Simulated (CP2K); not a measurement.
Band structure of LaF₃ (P1, 8 atoms in the cell).

```xyz
8
Lattice="4.1499 0.0000 0.0000 -2.0749 3.5939 0.0000 0.0000 0.0000 7.3265" Properties=species:S:1:pos:R:3 pbc="T T T"
La     2.0559     1.1466     5.5467
La     0.0205     2.3774     1.8787
F      0.0363     2.5477     6.7464
F      2.0348     1.0731     0.5375
F      2.0908     1.1898     3.0093
F     -0.0113     2.4812     4.2707
F     -0.0002     0.0155     1.8594
F     -0.0021    -0.0497     5.4575
```

Method: LDA (Pade form), GPW, DZVP-MOLOPT-SR-GTH basis, GTH-PADE potentials (GTH_POTENTIALS) (CP2K 2026.2).

Settings: CUTOFF = 550 Ry; REL_CUTOFF = 50 Ry; KPOINTS/SCHEME = MONKHORST-PACK 4 4 2; GAMMA_CENTERED = T; XC_FUNCTIONAL = PADE; La/BASIS_SET = DZVP-MOLOPT-SR-GTH; La/POTENTIAL = GTH-PADE-q11; F/BASIS_SET = DZVP-MOLOPT-SR-GTH; F/POTENTIAL = GTH-PADE-q7; METHOD = GPW; EPS_DEFAULT = 1e-11; EXTRAPOLATION = USE_GUESS; NGRIDS = 5; SCF_GUESS = ATOMIC.

The starting cell comes from a database of computed structures (which also holds hypothetical and non-ambient phases and stackings), without a prior relaxation at this level. Its atoms were displaced at random from the sites of space group no. 194. Values carry the incompleteness of an atom-centred basis.

**Question.** Predict the gap along the standard path and the places of the band edges.

**Answer.** The gap along the path is 7.33 eV, from Γ to a point between M|K and H; the smallest direct gap on it is 7.60 eV. Another conduction valley lies within 0.1 eV, so the order of the valleys is not sure.

Levels in eV from the top of the valence band on the SCF mesh, bands 29 to 33:
| point | 29 | 30 | 31 | 32 | 33 |
|---|---|---|---|---|---|
| Γ | -0.70 | -0.49 | -0.38 | 0.00 | 7.60 |
| M | -0.69 | -0.67 | -0.49 | -0.18 | 7.78 |
| K | -0.65 | -0.52 | -0.42 | -0.22 | 7.42 |
| A | -0.71 | -0.53 | -0.49 | -0.37 | 7.86 |
| L | -0.77 | -0.67 | -0.57 | -0.50 | 7.64 |
| H | -0.75 | -0.71 | -0.48 | -0.35 | 7.34 |

Higher empty bands are left out: an atom-centred basis made for the valence describes them poorly.
